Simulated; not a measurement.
Take CsPbCl$_{3}$ in the cubic perovskite structure (space group Pm-3m, No. 221; a = 5.619 Å) as the base.

The change: every Pb is replaced by W; the structure is relaxed again.

Levels (PAW, earlier PAW set): PBEsol (420 eV, no spin-orbit coupling); r2SCAN (500 eV, spin-orbit coupling left out).

The geometry is relaxed with PBEsol.

PBEsol largest site moment: 1.45 μB
PBEsol pressure: 0.0 GPa
PBEsol magnetic state: ferromagnetic

With r2SCAN at the same geometry, the largest site moment grows by 0.62 μB to 2.07 μB; the pressure goes from zero to 5.5 GPa; the magnetic state remains ferromagnetic.

The magnetic state is the one reached from the starting moments; the real material's order can differ, and small cells can't hold many antiferromagnetic ones. Single points use the geometry relaxed with PBEsol. Their cutoffs differ, which shifts pressures a little. Whether these cells are dynamically stable was not tested. As relaxed here, CsWCl3 is a hypothetical phase, not in the database extracts checked. No Hubbard U is applied, and correlation can decide whether such a compound is a metal. Many cubic perovskites are stable only at high temperature; tilts and polar distortions were not tested. This is not the structure that CsPbCl3 has at room temperature and ambient pressure.
